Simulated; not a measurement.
This concerns the energy change from cell B to cell A (net 2 C taken out and 4 H taken out and 1 O added, other atoms rearranged, in a slab cell with four atoms a plane). Reaction: cell B + H2O (gas) → cell A + C2H6 (gas). A negative value means that the right-hand side lies lower.

Cell A: a slab of composition Zn17H4O19 built on ZnO (wurtzite, P6₃mc) (0001), with 33 atoms on that crystal's sites, 40 atoms, hexagonal cell of 6.56 Å (37.3 Å²), symmetry P1, 14.5 Å thick under 15 Å of vacuum, in-plane vectors held at the crystal's; planes from bottom to top: H2 | O4 | Zn4 | O4 | Zn4 | O4 | Zn4 | Zn4O4 | O2 | H | Zn | O | H, its two faces unlike (dipole correction applied); foreign atoms: three times H bound to 1 O at 0.97 Å; H bound to 1 O at 0.98 Å; spin state with PBE: run without spin, k-point mesh 4×4×1.
```
CELL_PARAMETERS angstrom
      6.55979     0.00000     0.00000
      3.27989     5.68094     0.00000
      0.00000     0.00000    29.63012
ATOMIC_POSITIONS crystal
  O  0.00076 0.99051 0.30206
  Zn 0.17900 0.16763 0.32299
  O  0.16735 0.15522 0.39151
  Zn 0.00032 0.99157 0.41472
  O  0.99513 0.99099 0.48220
  Zn 0.17500 0.15489 0.49795
  O  0.19395 0.14044 0.56331
  Zn 0.99347 0.02465 0.59297
  O  0.00028 0.48801 0.30232
  Zn 0.15684 0.64653 0.32438
  O  0.16974 0.66127 0.39058
  Zn 0.00320 0.49103 0.41208
  O  0.01031 0.49253 0.47925
  Zn 0.16290 0.66167 0.50754
  O  0.15504 0.66836 0.57760
  Zn 0.01318 0.46053 0.59191
  O  0.50001 0.98850 0.30270
  Zn 0.65691 0.14711 0.32455
  O  0.66963 0.16202 0.39077
  Zn 0.50398 0.98963 0.41161
  O  0.51188 0.98977 0.47866
  Zn 0.66176 0.16304 0.50573
  O  0.65010 0.17324 0.57497
  Zn 0.51298 0.97037 0.58939
  O  0.50073 0.49045 0.30191
  Zn 0.67953 0.66710 0.32273
  O  0.66815 0.65426 0.39120
  Zn 0.49978 0.49314 0.41477
  O  0.49387 0.49452 0.48230
  Zn 0.67501 0.65505 0.49924
  O  0.69189 0.64392 0.56532
  Zn 0.50146 0.52141 0.59450
  H  0.99942 0.98995 0.26926
  H  0.49946 0.48896 0.26911
  O  0.42241 0.82122 0.64211
  H  0.53753 0.74971 0.66636
  O  0.92910 0.28631 0.63909
  Zn 0.14643 0.12594 0.68286
  O  0.32386 0.02115 0.73302
  H  0.25236 0.12273 0.75892
```

Cell B: a slab of composition C2H8O18Zn17 built on ZnO (wurtzite, P6₃mc) (0001), with 33 atoms on that crystal's sites, 45 atoms, hexagonal cell of 6.56 Å (37.3 Å²), symmetry P1, 16.2 Å thick under 14 Å of vacuum, in-plane vectors held at the crystal's; planes from bottom to top: H2 | O4 | Zn4 | O4 | Zn4 | O4 | Zn4 | Zn4O4 | O2 | H | Zn | C2H4 | H, its two faces unlike (dipole correction applied); foreign atoms: three times H bound to 1 O at 0.97 Å; C2H5 bound through C to 1 Zn at 1.95 Å; spin state with PBE: run without spin, k-point mesh 4×4×1.
```yaml
crystal:
  lattice:
    - [6.55979, 0.00000, 0.00000]
    - [3.27989, 5.68094, 0.00000]
    - [0.00000, 0.00000, 30.65140]
  atoms:
    - { symbol: O, position: [0.99766, 0.01993, 0.28741] }
    - { symbol: Zn, position: [0.17596, 0.19702, 0.30762] }
    - { symbol: O, position: [0.16443, 0.18460, 0.37386] }
    - { symbol: Zn, position: [0.99733, 0.02101, 0.39625] }
    - { symbol: O, position: [0.99240, 0.02043, 0.46147] }
    - { symbol: Zn, position: [0.17229, 0.18419, 0.47676] }
    - { symbol: O, position: [0.19160, 0.16972, 0.53989] }
    - { symbol: Zn, position: [0.99204, 0.05485, 0.56932] }
    - { symbol: O, position: [0.99719, 0.51749, 0.28769] }
    - { symbol: Zn, position: [0.15386, 0.67593, 0.30900] }
    - { symbol: O, position: [0.16686, 0.69062, 0.37299] }
    - { symbol: Zn, position: [0.00023, 0.52036, 0.39372] }
    - { symbol: O, position: [0.00755, 0.52185, 0.45865] }
    - { symbol: Zn, position: [0.15930, 0.69155, 0.48598] }
    - { symbol: O, position: [0.15160, 0.69845, 0.55387] }
    - { symbol: Zn, position: [0.01106, 0.48914, 0.56785] }
    - { symbol: O, position: [0.49700, 0.01785, 0.28801] }
    - { symbol: Zn, position: [0.65379, 0.17655, 0.30915] }
    - { symbol: O, position: [0.66656, 0.19154, 0.37315] }
    - { symbol: Zn, position: [0.50103, 0.01902, 0.39329] }
    - { symbol: O, position: [0.50921, 0.01911, 0.45811] }
    - { symbol: Zn, position: [0.65956, 0.19177, 0.48434] }
    - { symbol: O, position: [0.64868, 0.20160, 0.55129] }
    - { symbol: Zn, position: [0.50976, 0.99984, 0.56526] }
    - { symbol: O, position: [0.49767, 0.51987, 0.28725] }
    - { symbol: Zn, position: [0.67642, 0.69647, 0.30741] }
    - { symbol: O, position: [0.66507, 0.68357, 0.37361] }
    - { symbol: Zn, position: [0.49674, 0.52245, 0.39646] }
    - { symbol: O, position: [0.49093, 0.52381, 0.46179] }
    - { symbol: Zn, position: [0.67239, 0.68448, 0.47797] }
    - { symbol: O, position: [0.68968, 0.67303, 0.54190] }
    - { symbol: Zn, position: [0.49769, 0.55038, 0.56894] }
    - { symbol: H, position: [0.99631, 0.01927, 0.25570] }
    - { symbol: H, position: [0.49633, 0.51845, 0.25555] }
    - { symbol: O, position: [0.42305, 0.85133, 0.61676] }
    - { symbol: H, position: [0.55259, 0.76375, 0.63703] }
    - { symbol: O, position: [0.93173, 0.31399, 0.61363] }
    - { symbol: Zn, position: [0.13991, 0.16506, 0.65869] }
    - { symbol: C, position: [0.27834, 0.09505, 0.71681] }
    - { symbol: C, position: [0.16196, 0.29430, 0.75047] }
    - { symbol: H, position: [0.27410, 0.93796, 0.72829] }
    - { symbol: H, position: [0.46603, 0.03997, 0.71313] }
    - { symbol: H, position: [0.24877, 0.24024, 0.78253] }
    - { symbol: H, position: [0.16964, 0.45127, 0.74044] }
    - { symbol: H, position: [0.97533, 0.35008, 0.75546] }
```

Reference: an isolated C2H6 molecule (singlet) in a box of 13 × 13 × 14 Å.

Reference: an isolated H2O molecule (singlet) in a box of 11 × 13 × 13 Å.

Plane-wave PAW calculations with the program, its PAW set soft_1, cutoff 420 eV, 500 eV for r2SCAN. The structures are at rest with PBE, within the held lattices; other levels are single points on them. HSE06 runs on coarser k-point meshes, mended by the PBE difference between the two meshes. Neutral cells; Fermi-Dirac smearing of at most 0.05 eV in the solids, energies taken to zero width. The lattices are those relaxed with PBE or held as stated, so at other levels the solids can be strained, which adds to the spread. Larger cells are relaxed on a coarser mesh till forces fall under 0.03 eV/Å, which some starts already meet. A dispersion term (D3(BJ), or D4 for r2SCAN) was computed beside these levels and is taken off wherever the name lacks it. Static lattices, no vibrational contributions. No structure search was made; lower ones may exist. No correction for cell size.

Question: Estimate the value that r2SCAN returns for this input.

Answer: -0.74 eV, for cell B + H2O (gas) → cell A + C2H6 (gas).

Question: What do the other levels give, and how wide is the spread?

Answer: 
```csv
Functional,value (eV),less r2SCAN
PBE,-0.64,0.10
HSE06,-0.70,0.04
```

The levels span 0.10 eV, from r2SCAN (-0.74) to PBE (-0.64).
